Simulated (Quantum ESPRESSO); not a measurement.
Worked example: self-consistent single point of Nb₆AlSb (Pm-3, 8 atoms in the cell) in Quantum ESPRESSO

Method of the run: PBEsol, PseudoDojo standard norm-conserving (PBESOL) pseudopotentials (plane waves; Quantum ESPRESSO).

The input file:

```fortran
&control
    calculation = 'scf',
    prefix = 'Nb6AlSb',
    outdir = './work',
    pseudo_dir = './',
    tprnfor = .true.,
    tstress = .true.,
/
&system
    ibrav = 1,
    celldm(1) = 9.9480663406,
    nat = 8,
    ntyp = 3,
    ecutwfc = 85,
    occupations = 'smearing',
    smearing = 'cold',
    degauss = 0.0099958,
/
&electrons
    conv_thr = 1.0d-10,
/
ATOMIC_SPECIES
Al    26.9815  Al.upf
Nb    92.9064  Nb.upf
Sb   121.7600  Sb.upf
ATOMIC_POSITIONS angstrom
Al    2.6321450000    2.6321450000    2.6321450000
Nb    0.0000000000    2.6321450000    3.9497441441
Nb    0.0000000000    2.6321450000    1.3145458559
Nb    3.9497441441    0.0000000000    2.6321450000
Nb    1.3145458559    0.0000000000    2.6321450000
Nb    2.6321450000    3.9497441441    0.0000000000
Nb    2.6321450000    1.3145458559    0.0000000000
Sb    0.0000000000    0.0000000000    0.0000000000
K_POINTS automatic
4 4 4  0 0 0
```

The program printed (abridged):

```
     G-vector sticks info
     --------------------
     sticks:   dense  smooth     PW     G-vecs:    dense   smooth      PW
     Sum        2693    2693    749               104295   104295   15515

     bravais-lattice index     =            1
     lattice parameter (alat)  =       9.9481  a.u.
     unit-cell volume          =     984.5007 (a.u.)^3
     number of atoms/cell      =            8
     number of atomic types    =            3
     number of electrons       =        96.00
     number of Kohn-Sham states=           58
     kinetic-energy cutoff     =      85.0000  Ry
     charge density cutoff     =     340.0000  Ry
     scf convergence threshold =      1.0E-10
     mixing beta               =       0.7000
     number of iterations used =            8  plain     mixing
     Exchange-correlation= PBESOL
                           (   1   4  10   8   0   0   0)

     crystal axes: (cart. coord. in units of alat)
               a(1) = (   1.000000   0.000000   0.000000 )
               a(2) = (   0.000000   1.000000   0.000000 )
               a(3) = (   0.000000   0.000000   1.000000 )

     reciprocal axes: (cart. coord. in units 2 pi/alat)
               b(1) = (  1.000000  0.000000  0.000000 )
               b(2) = (  0.000000  1.000000  0.000000 )
               b(3) = (  0.000000  0.000000  1.000000 )

     ./Al.upf
     Pseudo is Norm-conserving + core correction, Zval =  3.0
     Using radial grid of 1876 points,  6 beta functions with:

     ./Nb.upf
     Pseudo is Norm-conserving + core correction, Zval = 13.0
     Using radial grid of 1660 points,  6 beta functions with:

     ./Sb.upf
     Pseudo is Norm-conserving + core correction, Zval = 15.0
     Using radial grid of 1426 points,  8 beta functions with:

     atomic species   valence    mass     pseudopotential
     Al                3.00    26.98150     Al( 1.00)
     Nb               13.00    92.90640     Nb( 1.00)
     Sb               15.00   121.76000     Sb( 1.00)

     24 Sym. Ops., with inversion, found

   Cartesian axes

     site n.     atom                  positions (alat units)
         1        Al     tau(   1) = (   0.5000000   0.5000000   0.5000000  )
         2        Nb     tau(   2) = (   0.0000000   0.5000000   0.7502900  )
         3        Nb     tau(   3) = (   0.0000000   0.5000000   0.2497100  )
         4        Nb     tau(   4) = (   0.7502900   0.0000000   0.5000000  )
         5        Nb     tau(   5) = (   0.2497100   0.0000000   0.5000000  )
         6        Nb     tau(   6) = (   0.5000000   0.7502900   0.0000000  )
         7        Nb     tau(   7) = (   0.5000000   0.2497100   0.0000000  )
         8        Sb     tau(   8) = (   0.0000000   0.0000000   0.0000000  )

     number of k points=    11  Marzari-Vanderbilt smearing, width (Ry)=  0.0100
                       cart. coord. in units 2pi/alat
        k(    1) = (   0.0000000   0.0000000   0.0000000), wk =   0.0312500
        k(    2) = (   0.0000000   0.0000000   0.2500000), wk =   0.1875000
        k(    3) = (   0.0000000   0.0000000  -0.5000000), wk =   0.0937500
   [... 8 lines left out ...]

     Dense  grid:   104295 G-vectors     FFT dimensions: (  60,  60,  60)

     Initial potential from superposition of free atoms

     starting charge      95.9845, renormalised to      96.0000

     Self-consistent Calculation

     iteration #  1     ecut=    85.00 Ry     beta= 0.70
     Davidson diagonalization with overlap
     ethr =  1.00E-02,  avg # of iterations =  2.2

     Threshold (ethr) on eigenvalues was too large:
     Diagonalizing with lowered threshold

     Davidson diagonalization with overlap
     ethr =  6.23E-04,  avg # of iterations =  3.6

     total energy              =    -933.12183219 Ry
     estimated scf accuracy    <       0.68753383 Ry

     iteration #  2     ecut=    85.00 Ry     beta= 0.70
     Davidson diagonalization with overlap
     ethr =  7.16E-04,  avg # of iterations =  3.8

     total energy              =    -933.24112412 Ry
     estimated scf accuracy    <       0.32233358 Ry

     iteration #  3     ecut=    85.00 Ry     beta= 0.70
     Davidson diagonalization with overlap
     ethr =  3.36E-04,  avg # of iterations =  3.5

     total energy              =    -933.31574589 Ry
     estimated scf accuracy    <       0.05367366 Ry

   [... 6 blocks of this kind left out ...]

     iteration # 10     ecut=    85.00 Ry     beta= 0.70
     Davidson diagonalization with overlap
     ethr =  1.47E-11,  avg # of iterations =  4.5

     total energy              =    -933.33058213 Ry
     estimated scf accuracy    <          1.3E-10 Ry

     iteration # 11     ecut=    85.00 Ry     beta= 0.70
     Davidson diagonalization with overlap
     ethr =  1.37E-13,  avg # of iterations =  6.5

     End of self-consistent calculation

          k = 0.0000 0.0000 0.0000 ( 13133 PWs)   bands (ev):

   -38.0785 -38.0018 -38.0018 -37.7688 -37.7688 -37.7688 -15.0863 -15.0863
   -14.9264 -14.3095 -14.3095 -14.3095 -13.9633 -13.9633 -13.9633 -13.9064
   -13.9064 -13.9064 -13.8025 -13.8025 -13.8025 -13.2265 -13.2265 -13.2265
   -12.4609 -12.4609 -12.4251 -12.4251 -12.4251   5.7359  10.1618  12.1190
    12.1190  12.1190  13.4818  13.4818  13.5646  13.5646  13.5646  14.0831
    14.7353  14.7353  14.7353  15.0853  15.7715  15.7715  15.7715  16.3286
    16.3286  18.5413  18.8745  18.8745  18.8745  19.7516  19.7516  19.9637
    19.9637  20.1516

          k = 0.0000 0.0000 0.2500 ( 13089 PWs)   bands (ev):

   -38.0613 -38.0102 -37.9746 -37.8066 -37.7688 -37.7688 -15.0751 -15.0237
   -14.7678 -14.3113 -14.3006 -14.2516 -14.0131 -13.9668 -13.9634 -13.9508
   -13.8711 -13.8694 -13.8219 -13.8152 -13.7962 -13.5140 -13.2295 -13.2271
   -12.4607 -12.4516 -12.4380 -12.4260 -12.4253   5.8900  10.1575  11.9210
    12.1226  12.3772  12.9854  13.6381  13.7266  13.7345  14.2353  14.4686
    14.5321  14.5422  14.7984  15.2306  15.7350  15.7661  15.9466  16.3894
    16.4656  17.9846  18.6260  18.6333  19.0373  19.3970  19.5456  19.5550
    19.6156  19.6788

   [... 9 blocks of this kind left out ...]

     the Fermi energy is    16.3909 ev

!    total energy              =    -933.33058213 Ry
     estimated scf accuracy    <          3.2E-11 Ry
     smearing contrib. (-TS)   =       0.00063330 Ry
     internal energy E=F+TS    =    -933.33121543 Ry

     The total energy is F=E-TS. E is the sum of the following terms:
     one-electron contribution =    -189.30723519 Ry
     hartree contribution      =     148.24861025 Ry
     xc contribution           =    -203.12071292 Ry
     ewald contribution        =    -689.15187757 Ry

     convergence has been achieved in  11 iterations

     Forces acting on atoms (cartesian axes, Ry/au):

     atom    1 type  1   force =     0.00000000    0.00000000    0.00000000
     atom    2 type  2   force =     0.00000000    0.00000000    0.00093516
     atom    3 type  2   force =     0.00000000    0.00000000   -0.00093516
     atom    4 type  2   force =     0.00093516    0.00000000    0.00000000
     atom    5 type  2   force =    -0.00093516    0.00000000    0.00000000
     atom    6 type  2   force =     0.00000000    0.00093516    0.00000000
     atom    7 type  2   force =     0.00000000   -0.00093516    0.00000000
     atom    8 type  3   force =     0.00000000    0.00000000    0.00000000

     Total force =     0.002291     Total SCF correction =     0.000022

          total   stress  (Ry/bohr**3)                   (kbar)     P=      -67.26
  -0.00045721   0.00000000   0.00000000          -67.26        0.00        0.00
   0.00000000  -0.00045721   0.00000000            0.00      -67.26        0.00
   0.00000000   0.00000000  -0.00045721            0.00        0.00      -67.26

   JOB DONE.
```

The run converged in 11 iterations.

The starting cell comes from a database of computed structures (which also holds hypothetical and non-ambient phases and stackings), without a prior relaxation at this level. Spin polarisation is off. With a pressure of about -7 GPa the cell is away from its equilibrium volume at this level.

Cost on one core of a shared machine: roughly 2 min.
